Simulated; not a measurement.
**A computed series for Cd: pressure series**

Consider Cd in the hcp (Mg type) structure (space group P6_3/mmc, No. 194).

```cif
data_Cd2
_chemical_formula_sum 'Cd2'
_space_group_name_H-M_alt 'P 1'
_space_group_IT_number 1
_cell_length_a 3.01593
_cell_length_b 3.01593
_cell_length_c 5.82164
_cell_angle_alpha 90.000
_cell_angle_beta 90.000
_cell_angle_gamma 120.000
loop_
_space_group_symop_operation_xyz
  'x, y, z'
loop_
_atom_site_label
_atom_site_type_symbol
_atom_site_fract_x
_atom_site_fract_y
_atom_site_fract_z
_atom_site_occupancy
Cd1 Cd 0.33333 0.66667 0.75000 1
Cd2 Cd 0.66667 0.33333 0.25000 1
```

Cell and atoms are relaxed at each pressure.

Method: Kohn–Sham DFT with the PBE functional, run with PAW and 420 eV plane waves, without spin-orbit coupling, earlier PAW set, 18×18×8 k-mesh. The c/a ratio of Cd is sensitive to the mesh: a coarser one (12×12×6) drew the unloaded cell to a clearly larger ratio. The values here share one mesh, and their convergence with it was not tested.

Candidates:
(a) pressure −1 GPa
(b) pressure 10 GPa
(c) pressure 0.7 GPa
(d) pressure 5 GPa

For the base:

| Property | Result |
|---|---|
| c/a ratio | 1.930 |

Order them by c/a ratio, highest first.

(a) pressure −1 GPa (1.960), (c) pressure 0.7 GPa (1.910), (d) pressure 5 GPa (1.812), (b) pressure 10 GPa (1.787)

Load acts through the strain it causes; cell and atoms are relaxed under it. Stability against distortions was not tested. Competing high-pressure phases were not computed.
